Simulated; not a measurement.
## MoSi2: element substitutions

Start from MoSi₂ (space group I4/mmm, No. 139; a = 3.2169 Å, c = 7.8730 Å).

Each row replaces one element on all its sites; cell and atoms are relaxed.

Computed with an electronic-structure code, PBE, PAW, cutoff 420 eV, spin-orbit coupling left out.

| variant | density | c/a ratio |
|---|---|---|
| base | 6.20 g/cm³ | 2.447 |
| Mo → Os | 10.04 g/cm³ | 2.286 |
| Mo → Nb | 5.56 g/cm³ | 2.515 |
| Si → Pb | 12.46 g/cm³ | 2.715 |
| Mo → Bi | 6.14 g/cm³ | 3.699 |

Whether these cells are dynamically stable was not tested. As relaxed here, OsSi2, NbSi2, MoPb2 and BiSi2 are hypothetical phases, not in the database extracts checked. The final runs are not spin-polarised. An odd electron count without spin: NbSi2 and BiSi2. BiSi2 changed shape or symmetry markedly on relaxing and may have left the parent's structure type.
